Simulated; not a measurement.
Step by step: formation energy of NiC (rock salt, Fm-3m) from the elements

This concerns the formation energy of NiC (rock salt, Fm-3m) from the elements. Reaction: C (graphite) + Ni (fcc) → NiC (rock salt). Negative: the products are lower in energy. The value is per atom of the solid.

NiC (rock salt, Fm-3m), 2 atoms in the cell; this is a structure built by hand that this text hasn't matched to a measured one; spin state with PBE: no moments. Conventional cell: a = b = c = 4.036 Å, α = β = γ = 90.00°.

Ni (fcc, Fm-3m), 1 atom in the cell; spin state with PBE: net moment 0.6 μB a cell.

Method: PAW, neutral cells at 0 K with nuclei at rest, on structures from PBE+D3(BJ). The program runs with its PAW set soft_1. Other levels take these structures, unless marked own geometry. The lattices are those relaxed with PBE+D3(BJ), so at other levels the solids can be strained, which adds to the spread. A dispersion term (D3(BJ), or D4 for r2SCAN) was computed beside these levels and is taken off wherever the name lacks it. No search over spin orders was made beyond those shown.

Total energies of the cells in eV, at zero smearing width. They compare only within one column; the weights balance every element.

```csv
cell,atoms,weight,PBE,r2SCAN+D4 (own geometry)
NiC (rock salt),2,+4,-6088.48297,-6095.15175
C (graphite),4,−1,-1003.71747,-1006.96563
Ni (fcc),1,−4,-5839.71757,-5845.45262
```

PBE: 4 × (-6088.48297) − (-1003.71747) − 4 × (-5839.71757) = 8.656 eV; dividing by 8 atoms gives 1.08 eV/atom.

r2SCAN+D4 (own geometry): 4 × (-6095.15175) − (-1006.96563) − 4 × (-5845.45262) = 8.169 eV; dividing by 8 atoms gives 1.02 eV/atom.

What follows from the PBE value: A formula unit of NiC has 2 atoms, so it forms with 1.0820 × 2 = 2.164 eV, or 208.8 kJ/mol at 96.485 kJ/mol per eV.
